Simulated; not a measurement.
Take SnS₂ in the CdI2 type structure (space group P-3m1, No. 164; a = 3.669 Å, c = 5.806 Å; layered, stacked along the Cartesian z axis) as the base. Axes: x lies along a and z along c of the hexagonal cell.

One thing is altered: uniaxial stress, 0.5 GPa compression along x; all other stress components relax to zero.

Levels (PAW): PBE-D3(BJ) (420 eV, no SOC); r2SCAN (500 eV, no SOC); HSE06 (420 eV, spin-orbit coupling left out); PBE+SOC (420 eV, with spin-orbit coupling).

One geometry, relaxed with PBE-D3(BJ), under each level:

```csv
level,band gap,lowest conduction level above the VBM at special points
PBE-D3(BJ),1.28 eV,L₂ 1.37 eV; M₂ 1.39 eV; V₂ 1.61 eV; Y₂ 1.66 eV
r2SCAN,?,?
HSE06,2.14 eV,L₂ 2.22 eV; M₂ 2.25 eV; V₂ 2.44 eV; Y₂ not given; Γ 2.68 eV
PBE+SOC,1.28 eV,L₂ 1.37 eV; M₂ 1.39 eV; V₂ 1.61 eV; Y₂ 1.66 eV
```

### Question
Give the withheld r2SCAN results.

### Answer

- r2SCAN, band gap: 1.59 eV
- r2SCAN, lowest conduction level above the VBM at special points: L₂ 1.67 eV; M₂ 1.70 eV; V₂ 1.90 eV; Y₂ 1.95 eV

Single points use the geometry relaxed with PBE-D3(BJ). HSE06 gaps are upper bounds (no full band path). The spin-orbit shifts are approximate. Load acts through the strain it causes; cell and atoms are relaxed under it. Stability under load was not tested beyond the relaxation. Labels are those of the standard path for the compressed cell's space group, C2/m.
